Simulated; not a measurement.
An input for Cu-slab alone, frozen as in the stack:

Input:
```yaml
crystal:
  lattice:
    - [2.508819013, 0.0, 0.0]
    - [-1.254409507, 2.172700999, 0.0]
    - [0.0, 0.0, 27.283]
  atoms:
    - { symbol: Cu, position: [0.0, 0.0, 0.438817175] }
    - { symbol: Cu, position: [0.666666667, 0.333333333, 0.515117265] }
    - { symbol: Cu, position: [0.333333333, 0.666666667, 0.590766028] }
    - { symbol: Cu, position: [0.0, 0.0, 0.667274389] }
  symmetry: { detect: true }
basis:
  ecutwfc: 420
  ecutrho_ratio: 4
  xc_grid: 2
kpoints:
  mp_grid: { grid: [21, 21, 1] }
hamiltonian:
  xc: pbe
  dispersion: d3bj
  pseudopotentials: { kind: paw }
scf:
  n_extra_bands: 18
  occupations: { method: fermi_dirac, width: 0.05 }
output:
  forces: true
  eigenvalues: true
efield:
  axis: 3
  dipole_correction: true
```

Calculation: PBE+D3(BJ) (plane waves to 420 eV, PAW). Scalar-relativistic, without spin–orbit coupling. Its k-point mesh 21×21×1, Fermi–Dirac width 0.05 eV. A dipole correction is on.

### Question
Write the closing report of this run, without the band table and long remarks, to eight decimals at most.

### Answer
```
SCF converged after 10 iterations
an eigenvalue changed by more than its tolerance at an iteration that met the thresholds in force, so the SCF went on 1 time …
Free energy (F): -26501.542340 eV
Harris-Foulkes:  -26501.542340 eV  (|F-HF|=1.84e-8)
Internal energy: -26501.530732 eV  (E = F + TS)
E sigma→0 (E₀):  -26501.536536 eV
Entropy (-TS):   -0.011608 eV (-2.902 meV/atom)
Fermi energy:    2.046521 eV
Dipole field:    D = -0.000090 V/Å  (p = -0.000074 e·Å, saw-weighted, corrected)
Work function:   Φ+ = 4.8811 eV   Φ− = 4.8787 eV
Levels:          The Fermi level and band energies are counted from a zero that moves with the ramp; work functions are not
--- Per-component energies (eV) ---
  E_band       = -2555.317665
  E_kinetic    = 1200.384352
  E_local      = -231438.623742  (includes V_loc(G=0)·N_el)
  E_nonlocal   = 1561.229866
  E_hartree    = 114196.571978
  E_xc         = -357.346380
  E_vxc        = -461.025137  (∫ρ·V_xc dr)
  E_paw        = -6653.193655  (= ΣΔE_a)
  E_vpaw       = -1810.443276  (= ΣTr[D̂ρ^β])
  E_aug_tail   = 0.001013  (compensation charges beyond the density's cutoff)
  E_efield     = 0.000000  (sawtooth field / dipole correction)
  E_vefield    = -0.000010  (∫n·V_field dr)
  E_ewald      = 94991.234120
  E_disp       = -1.788284  (pairwise vdW)
  E_smearing   = -0.011608  (= −TS)
  E_closure    = 0.000000  (closes the sum)
  Σ components = -26501.542340   (vs F -26501.542340, Δ=0.00e0)
--- Forces (eV/Å), atoms counted from 1 ---
  atom   1  Cu     0.00000000     0.00000000    -0.02478344
  atom   2  Cu     0.00000000    0.00000000     0.01972063
  atom   3  Cu     0.00000000     0.00000000     0.00319238
  atom   4  Cu     0.00000000    0.00000000     0.00187763
  max |Σ_I F_I| component: 7.19e-6 eV/Å
```

Cost: roughly 25 core-seconds.
